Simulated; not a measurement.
**Response to strain in MgSe**

The reference is MgSe in the rock salt structure (space group Fm-3m, No. 225; a = 5.472 Å). Axes: x, y, z lie along the cube axes.

Strains are applied to the cell and any free atomic positions relax; under biaxial strain the out-of-plane vector relaxes too.

Computed with Kohn–Sham DFT with the r2SCAN functional, run with PAW and 500 eV plane waves, no SOC.

Base values:

| Item | Value |
|---|---|
| Band gap | 2.48 eV |

Task: The aim is a band gap between 1.87 eV and 1.99 eV. Which of these changes reaches it?
(A) tensor shear ε_yz = −3.66 %
(B) biaxial strain +2.61 %, plane normal [001], relaxed out of plane
(C) biaxial strain +2.17 %, plane normal [111], relaxed out of plane

Result: A, tensor shear ε_yz = −3.66 %. It gives 1.94 eV; biaxial strain +2.17 %, plane normal [111], relaxed out of plane gives 2.21 eV; biaxial strain +2.61 %, plane normal [001], relaxed out of plane gives 2.24 eV. Changes not listed may reach it too

Whether these cells are dynamically stable was not tested.
